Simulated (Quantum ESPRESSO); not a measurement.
Output of a Quantum ESPRESSO run (abridged):

```
     Message from routine setup:
     using ibrav=0 with symmetry is DISCOURAGED, use correct ibrav instead
     G-vector sticks info
     --------------------
     sticks:   dense  smooth     PW     G-vecs:    dense   smooth      PW
     Sum        2179    1081    333                47263    16715    2809

     bravais-lattice index     =            0
     lattice parameter (alat)  =       9.4497  a.u.
     unit-cell volume          =     490.1869 (a.u.)^3
     number of atoms/cell      =            6
     number of atomic types    =            2
     number of electrons       =        66.00
     number of Kohn-Sham states=           40
     kinetic-energy cutoff     =      40.0000  Ry
     charge density cutoff     =     320.0000  Ry
     scf convergence threshold =      1.0E-11
     mixing beta               =       0.7000
     number of iterations used =            8  plain     mixing
     Exchange-correlation= SLA  PW   PSX  PSC
                           (   1   4  10   8   0   0   0)

     crystal axes: (cart. coord. in units of alat)
               a(1) = (  -0.426786   0.426786   0.797313 )
               a(2) = (   0.426786  -0.426786   0.797313 )
               a(3) = (   0.426786   0.426786  -0.797313 )

     reciprocal axes: (cart. coord. in units 2 pi/alat)
               b(1) = (  0.000000  1.171549  0.627106 )
               b(2) = (  1.171549  0.000000  0.627106 )
               b(3) = (  1.171549  1.171549  0.000000 )

     ./mo_pbesol_v1.uspp.F.UPF
     Pseudo is Ultrasoft + core correction, Zval = 14.0
     Using radial grid of  889 points,  6 beta functions with:
     Q(r) pseudized with  6 coefficients,  rinner =    1.000   1.000   1.000
                                                       1.000   1.000

     ./n_pbesol_v1.2.uspp.F.UPF
     Pseudo is Ultrasoft + core correction, Zval =  5.0
     Using radial grid of  729 points,  4 beta functions with:
     Q(r) pseudized with  8 coefficients,  rinner =    0.900   0.900   0.900

     atomic species   valence    mass     pseudopotential
     Mo               14.00    95.95000     Mo( 1.00)
     N                 5.00    14.00700     N ( 1.00)

      4 Sym. Ops. (no inversion) found

   Cartesian axes

     site n.     atom                  positions (alat units)
         1        Mo     tau(   1) = (   0.0000000   0.4267855   0.7865175  )
         2        Mo     tau(   2) = (   0.0000000   0.0000000   0.3778626  )
         3        Mo     tau(   3) = (   0.0000000   0.0000000   1.2167637  )
         4        Mo     tau(   4) = (   0.0000000   0.4267855   0.0207939  )
         5        N      tau(   5) = (   0.4267855   0.0000000   0.3986566  )
         6        N      tau(   6) = (   0.0000000   0.0000000   0.7973132  )

     number of k points=    27  Gaussian smearing, width (Ry)=  0.0073
                       cart. coord. in units 2pi/alat
        k(    1) = (   0.0000000   0.0000000   0.0000000), wk =   0.0160000
        k(    2) = (   0.2343097   0.2343097   0.0000000), wk =   0.0640000
        k(    3) = (   0.4686195   0.4686195   0.0000000), wk =   0.0640000
   [... 24 lines left out ...]

     Dense  grid:    47263 G-vectors     FFT dimensions: (  54,  54,  54)

     Smooth grid:    16715 G-vectors     FFT dimensions: (  40,  40,  40)

     Initial potential from superposition of free atoms

     starting charge      65.9961, renormalised to      66.0000

     Self-consistent Calculation

     iteration #  1     ecut=    40.00 Ry     beta= 0.70
     Davidson diagonalization with overlap
     ethr =  1.00E-02,  avg # of iterations =  2.0

     total energy              =    -597.29160744 Ry
     estimated scf accuracy    <       0.79418444 Ry

     iteration #  2     ecut=    40.00 Ry     beta= 0.70
     Davidson diagonalization with overlap
     ethr =  1.20E-03,  avg # of iterations =  4.6

     total energy              =    -597.23865793 Ry
     estimated scf accuracy    <       2.62936987 Ry

     iteration #  3     ecut=    40.00 Ry     beta= 0.70
     Davidson diagonalization with overlap
     ethr =  1.20E-03,  avg # of iterations =  4.0

     total energy              =    -597.71400780 Ry
     estimated scf accuracy    <       0.02309300 Ry

   [... 12 blocks of this kind left out ...]

     iteration # 16     ecut=    40.00 Ry     beta= 0.70
     Davidson diagonalization with overlap
     ethr =  1.28E-12,  avg # of iterations =  4.1

     total energy              =    -597.72145603 Ry
     estimated scf accuracy    <          3.3E-11 Ry

     iteration # 17     ecut=    40.00 Ry     beta= 0.70
     Davidson diagonalization with overlap
     ethr =  1.00E-13,  avg # of iterations =  2.2

     End of self-consistent calculation

          k = 0.0000 0.0000 0.0000 (  2099 PWs)   bands (ev):

   -40.8026 -40.6283 -40.6042 -40.5722 -15.3462 -15.1161 -15.1022 -15.0763
   -15.0733 -14.8839 -14.8459 -14.7123 -14.6922 -14.4548 -14.2541 -14.2432
     3.4806   4.0732  13.9958  14.9349  14.9575  15.2802  15.4809  15.5243
    15.5633  15.7342  16.4278  18.7261  18.7338  19.5295  19.9289  20.1260
    20.2706  20.4327  20.4604  21.1704  22.5795  23.1885  23.3579  23.4121

          k = 0.2343 0.2343 0.0000 (  2107 PWs)   bands (ev):

   -40.7691 -40.6403 -40.6166 -40.5816 -15.3047 -15.2842 -15.2550 -14.9889
   -14.9583 -14.9288 -14.7682 -14.6225 -14.5799 -14.5183 -14.3730 -14.2583
     3.9699   4.4613  13.5800  13.5985  14.0823  14.4924  14.7290  15.2052
    16.2012  16.6465  17.2539  18.4340  18.9204  19.0073  19.1383  19.6016
    20.5198  20.9536  21.3521  21.9812  22.0514  22.4832  23.1346  23.2063

   [... 25 blocks of this kind left out ...]

     the Fermi energy is    20.9023 ev

!    total energy              =    -597.72145603 Ry
     estimated scf accuracy    <          7.3E-12 Ry
     smearing contrib. (-TS)   =      -0.00214842 Ry
     internal energy E=F+TS    =    -597.71930761 Ry

     The total energy is F=E-TS. E is the sum of the following terms:
     one-electron contribution =     -67.62539220 Ry
     hartree contribution      =      76.98486503 Ry
     xc contribution           =     -87.66215375 Ry
     ewald contribution        =    -519.41662669 Ry

     convergence has been achieved in  17 iterations

     Forces acting on atoms (cartesian axes, Ry/au):

     atom    1 type  1   force =     0.00000000    0.00000000   -0.01406175
     atom    2 type  1   force =     0.00000000    0.00000000    0.01217653
     atom    3 type  1   force =     0.00000000    0.00000000   -0.01330422
     atom    4 type  1   force =    -0.00000000   -0.00000000   -0.00401711
     atom    5 type  2   force =     0.00000000    0.00000000    0.01849528
     atom    6 type  2   force =     0.00000000    0.00000000    0.00071126

     Total force =     0.029694     Total SCF correction =     0.000003

          total   stress  (Ry/bohr**3)                   (kbar)     P=      -96.72
  -0.00068663  -0.00000000  -0.00000000         -101.01       -0.00       -0.00
   0.00000000  -0.00070231   0.00000000            0.00     -103.31        0.00
  -0.00000000   0.00000000  -0.00058355           -0.00        0.00      -85.84

   JOB DONE.
```

### Question
Write an input that gives this output.

### Answer
Other spellings and defaults could give the same log, and not every line can be read from it. The input that was run (DFT, PBEsol, plane waves, GBRV 1.5 ultrasoft (PBESOL) pseudopotentials):

```fortran
&control
 calculation = 'scf'
 prefix = 'run'
 outdir = './out'
 pseudo_dir = './'
 tprnfor = .true.
 tstress = .true.
/
&system
 ibrav = 0
 nat = 6
 ntyp = 2
 ecutwfc = 40
 ecutrho = 320
 occupations = 'smearing'
 smearing = 'gauss'
 degauss = 0.0073499
/
&electrons
 conv_thr = 1.0e-11
/
ATOMIC_SPECIES
Mo    95.9500  mo_pbesol_v1.uspp.F.UPF
N     14.0070  n_pbesol_v1.2.uspp.F.UPF
CELL_PARAMETERS angstrom
  -2.134168000     2.134168000     3.987015000
   2.134168000    -2.134168000     3.987015000
   2.134168000     2.134168000    -3.987015000
ATOMIC_POSITIONS bohr
Mo    0.000000000    4.032993024    7.432351084
Mo    0.000000000    0.000000000    3.570686927
Mo    0.000000000    0.000000000   11.498045883
Mo    0.000000000    4.032993024    0.196496276
N     4.032993024    0.000000000    3.767183202
N     0.000000000    0.000000000    7.534366405
K_POINTS automatic
5 5 5  0 0 0
```

The starting cell comes from a database of computed structures (which also holds hypothetical and non-ambient phases and stackings), without a prior relaxation at this level. Its lattice was rescaled by up to half a per cent. One atom was moved a little off its site on purpose. Spin polarisation is off. With a pressure of about -10 GPa the cell is away from its equilibrium volume at this level.
